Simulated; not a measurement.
A 80-atom cell of (In,Ga)2O3 started in the bixbyite structure, site fractions In 0.625, Ga 0.375, short-range order +0.02 among the nearest mixed sites (0 is random, a negative value favours unlike neighbours), space group P1 at the end. The mixed sublattice has 32 sites.

The mixing enthalpy is taken against the end members in the bixbyite type (which need not be the stable form of Ga2O3), relaxed in the same cell and mesh.

Calculation: PBE (plane waves to 420 eV, PAW). Spin–orbit coupling is left out; PBE gaps are too small against experiment. Its k-point mesh 2×2×2 shifted by 0.5, 0.5, 0.5, Fermi–Dirac width 0.01 eV.

```csv
cell,energy at zero smearing (eV)
In2O3,-206374.026
Ga2O3,-148318.349
Ga3In5O12,-184600.296
```

### Question
Work out the mixing enthalpy per mixed site and the interaction parameter Ω of a regular solution.

### Answer
With x = 12/32 of the second end member, ΔH = [-184600.296 − 20/32 × (-206374.026) − 12/32 × (-148318.349)] / 32 = 89.1 meV against the separate end members. Ω = ΔH / x(1 − x) = 380 meV.
